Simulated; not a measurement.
A structure of fcc Pb (1 1 1) on cubic HfO2 (1 1 1) (film strained to the substrate, started from cuts of the bulks and a machine-learned relaxation; slabs Hf5O8 and Pb4, which can lie off the formulas) off equilibrium:

```yaml
crystal:
  lattice:
    - [3.60452, 0.00000, -0.00696]
    - [1.80226, 3.12160, 0.00083]
    - [0.70095, -0.22431, 25.46432]
  atoms:
    - { symbol: Hf, position: [0.60570, 0.77465, 0.05055] }
    - { symbol: Hf, position: [0.90248, 0.11710, 0.16526] }
    - { symbol: Hf, position: [0.21148, 0.45894, 0.27940] }
    - { symbol: Hf, position: [0.52022, 0.79855, 0.39371] }
    - { symbol: Hf, position: [0.80829, 0.15543, 0.50876] }
    - { symbol: O, position: [0.57214, 0.78184, 0.13745] }
    - { symbol: O, position: [0.91163, 0.11277, 0.07848] }
    - { symbol: O, position: [0.88372, 0.12150, 0.25112] }
    - { symbol: O, position: [0.22711, 0.45181, 0.19438] }
    - { symbol: O, position: [0.19161, 0.46291, 0.36475] }
    - { symbol: O, position: [0.53871, 0.79162, 0.30784] }
    - { symbol: O, position: [0.50217, 0.79601, 0.48150] }
    - { symbol: O, position: [0.84547, 0.13301, 0.42173] }
    - { symbol: Pb, position: [0.18053, 0.06399, 0.60845] }
    - { symbol: Pb, position: [0.48694, 0.39229, 0.72529] }
    - { symbol: Pb, position: [0.78928, 0.73636, 0.83550] }
    - { symbol: Pb, position: [0.14033, 0.06541, 0.95616] }
```

Level of theory: PBE (plane waves to 420 eV, PAW). Spin–orbit coupling is left out; the runs are not spin-polarised. Its k-point mesh 10×10×1, Fermi–Dirac width 0.05 eV.

Question: What forces act on the atoms (eV/Å, in the order given), and what is the pressure?

Answer: 
```json
[
 {"atom": "Hf1", "Fx": "0.564", "Fy": "-0.477", "Fz": "1.284"},
 {"atom": "Hf2", "Fx": "-0.051", "Fy": "-0.008", "Fz": "0.420"},
 {"atom": "Hf3", "Fx": "-0.032", "Fy": "-0.034", "Fz": "-0.025"},
 {"atom": "Hf4", "Fx": "-0.037", "Fy": "-0.025", "Fz": "-0.442"},
 {"atom": "Hf5", "Fx": "-0.735", "Fy": "0.100", "Fz": "-1.222"},
 {"atom": "O6", "Fx": "-0.045", "Fy": "0.022", "Fz": "-0.316"},
 {"atom": "O7", "Fx": "-0.066", "Fy": "0.020", "Fz": "-0.159"},
 {"atom": "O8", "Fx": "-0.007", "Fy": "0.023", "Fz": "-0.016"},
 {"atom": "O9", "Fx": "0.029", "Fy": "0.010", "Fz": "-0.306"},
 {"atom": "O10", "Fx": "0.012", "Fy": "-0.012", "Fz": "0.328"},
 {"atom": "O11", "Fx": "-0.012", "Fy": "0.026", "Fz": "0.127"},
 {"atom": "O12", "Fx": "0.050", "Fy": "-0.042", "Fz": "0.258"},
 {"atom": "O13", "Fx": "0.051", "Fy": "-0.058", "Fz": "0.368"},
 {"atom": "Pb14", "Fx": "0.718", "Fy": "0.052", "Fz": "1.086"},
 {"atom": "Pb15", "Fx": "-0.075", "Fy": "0.000", "Fz": "-0.186"},
 {"atom": "Pb16", "Fx": "0.030", "Fy": "-0.034", "Fz": "0.280"},
 {"atom": "Pb17", "Fx": "-0.392", "Fy": "0.437", "Fz": "-1.480"}
]
```

Pressure: 0.64 GPa.
